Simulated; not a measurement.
For SiS2 (Ibam, No. 72), revPBE (PAW) gives:

```
Quantity                            Result
---------------------------  -------------
equilibrium volume per atom  48.19 Å³/atom
cohesive energy               4.00 eV/atom
band gap                           3.33 eV
```

Question: What does r²SCAN-D4 (plane waves, PAW) give for the same quantities?

Answer: 
- equilibrium volume per atom: 24.60 Å³/atom (drops by 49 %)
- cohesive energy: 4.38 eV/atom (increases by 0.38 eV/atom)
- band gap: 3.16 eV (falls by 0.17 eV)

Changes are worked out from the printed values.

Unless a cell is named, each level is at its own relaxed cell (revPBE 48.19, r²SCAN-D4 24.60 Å³/atom).

Density-functional gaps are differences of (generalised) Kohn–Sham levels.

Caveats: revPBE has no dispersion term and barely binds the SiS2 chains to each other, so they drift far apart. Its energy curve is almost flat there (bulk modulus 0.2 to 0.3 GPa), which makes its equilibrium volume only a rough figure. The program's density-functional and Hartree–Fock values are scalar-relativistic unless marked +SOC, with PAW data made under PBE.

The program is a quantum-chemistry and plane-wave code.
